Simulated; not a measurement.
**Amorphous As48**

It comes from a melt-quench run on a machine-learned potential (CHGNet), relaxed afterwards by DFT. The hot cell started wider than the set density and was brought back towards it in steps. It is the lowest in DFT energy of 3 quenches. It is a model cell: composition and starting density were chosen by hand, and all elements were melted together. The geometry includes D3(BJ) dispersion.

These are PBE-D3(BJ), scalar-relativistic without spin-orbit coupling (plane waves to 420 eV, PAW) values and carry that method's errors. Geometry, pressure, stress and energy are those of the PBE run. Its sampling: a 2×2×2 Γ-centred mesh; Fermi-Dirac width 0.05 eV; no spin polarisation. The levels at the Fermi energy are partly filled. A closed spacing in one fast-quenched cell at PBE doesn't show the material to be a metal.

```json
{
 "number_of_atoms_in_the_cell": "48",
 "Density (volume relaxed, with D3(BJ))": "5.63 g/cm^3",
 "volume_per_atom": "149.1 bohr³",
 "Pressure on a 2×2×2 Γ-centred mesh": "0.72 GPa",
 "Largest force and stress component on that mesh (the relaxation ran on one k-point at (1/4, 1/4, 1/4))": "0.51 eV/Å and 1.1 GPa",
 "Energy relative to rhombohedral As (lowest mix at this level among the phases computed, not always the ambient ones)": "0.221 eV/atom",
 "Gap on a 2×2×2 Γ-centred mesh (PBE)": "within the smearing (under twice its width)"
}
```

Bonds are counted up to As-As 2.76 Å.

| Quantity | Result |
|---|---|
| Mean coordination of As | 3.12 (2 with 2, 38 with 3, 8 with 4) |
| Mean As-As bond | 2.555 Å (spread 0.071 Å, 75 counted) |
| Bond angle at As | mean 98.8°, spread 17.7° |

Its density started from a set value of 4.61 g/cm³. Cooling (nominally 53 K/ps over its main leg) ran many orders faster than in experiment, which tends to leave more defects and strain. Values belong to this one cell and scatter from quench to quench. Volume and shape were free in the relaxation. Stress components on the final sampling reach 1.1 GPa. On a 2×2×2 Γ-centred mesh force components of up to 0.51 eV/Å stay, since the relaxation ran on one k-point at (1/4, 1/4, 1/4).
